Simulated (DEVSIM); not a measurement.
Device: InP p-i-n diode, at 300 K.

```tsv
layer (left to right)	material	thickness (μm)	Nd (cm⁻³)	Na (cm⁻³)	τn (s)	τp (s)
1	InP	0.150	-	2.9e17	4.7e-9	4.7e-9
2	InP	1.90	5.7e13	-	4.7e-9	4.7e-9
3	InP	3.90	2e17	-	4.7e-9	4.7e-9
```

Left contact: ohmic. Right contact: ohmic. Voltage is applied to the left contact. Recombination: SRH at mid-gap, radiative, Auger. Mobility is μmin + (μ − μmin)/(1 + (N/Nref)^α).

This is a model device: material constants are rounded textbook-type values typed into the input, and sizes, dopings and lifetimes were drawn at random. Values at 300 K.

```csv
parameter,InP
gap (eV),1.344
affinity (eV),4.38
permittivity,12.5
Nc (cm⁻³),5.7e17
Nv (cm⁻³),1.1e19
μn (cm²/Vs),5200
μp (cm²/Vs),170
"μn,min",400
"μp,min",10
"Nref,n",3e17
"Nref,p",4.9e17
αn,0.47
αp,0.62
B (cm³/s),1.2e-10
Cn (cm⁶/s),9e-31
Cp (cm⁶/s),9e-31
```

DEVSIM, 1D drift-diffusion, Boltzmann statistics, complete ionisation; no tunnelling, impact ionisation, image-force lowering or self-heating.

Task: Give the dark reverse current.

Result: 
```json
[
 {"V (V)": "-0.40", "J (A/cm²)": "-1.2e-8"},
 {"V (V)": "-1.00", "J (A/cm²)": "-2.0e-8"},
 {"V (V)": "-2.00", "J (A/cm²)": "-2.7e-8"},
 {"V (V)": "-3.00", "J (A/cm²)": "-3.1e-8"},
 {"V (V)": "-4.00", "J (A/cm²)": "-3.3e-8"},
 {"V (V)": "-6.00", "J (A/cm²)": "-3.5e-8"},
 {"V (V)": "-8.00", "J (A/cm²)": "-3.7e-8"},
 {"V (V)": "-10.00", "J (A/cm²)": "-3.8e-8"},
 {"V (V)": "-13.00", "J (A/cm²)": "-3.9e-8"},
 {"V (V)": "-16.00", "J (A/cm²)": "-3.9e-8"},
 {"V (V)": "-20.00", "J (A/cm²)": "-4.0e-8"}
]
```
